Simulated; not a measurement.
## Response to strain in Rh

The reference is Rh in the fcc (Cu type) structure (space group Fm-3m, No. 225; relaxed with 0.1 eV smearing).

```yaml
crystal:
  lattice:
    - [0.00000, 1.91600, 1.91600]
    - [1.91600, 0.00000, 1.91600]
    - [1.91600, 1.91600, 0.00000]
  atoms:
    - { symbol: Rh, position: [0.00000, 0.00000, 0.00000] }
```

Cartesian axes are those of the cell as printed.

Strains are applied to the cell and any free atomic positions relax; under biaxial strain the out-of-plane vector relaxes too.

Level of theory: PBE (plane waves to 420 eV, PAW, without spin-orbit coupling).

Candidates:
(a) biaxial strain +2.50 %, plane normal [111], relaxed out of plane
(b) biaxial strain −1.25 %, plane normal [111], relaxed out of plane
(c) biaxial strain −0.42 %, plane normal [111], relaxed out of plane
(d) biaxial strain +0.83 %, plane normal [111], relaxed out of plane

Notes on the quantities. energy relative to the base: free energy F.

**Question.** Order them by energy relative to the base, lowest first.

**Answer.** (c) biaxial strain −0.42 %, plane normal [111], relaxed out of plane (+0.9 meV/atom), (d) biaxial strain +0.83 %, plane normal [111], relaxed out of plane (+3.3 meV/atom), (b) biaxial strain −1.25 %, plane normal [111], relaxed out of plane (+8.1 meV/atom), (a) biaxial strain +2.50 %, plane normal [111], relaxed out of plane (+28 meV/atom)

Stability against distortions was not tested. All final runs are without spin polarisation. Rh lies near a magnetic instability that expansion can trigger; it was not tested.

The program is a first-principles code.
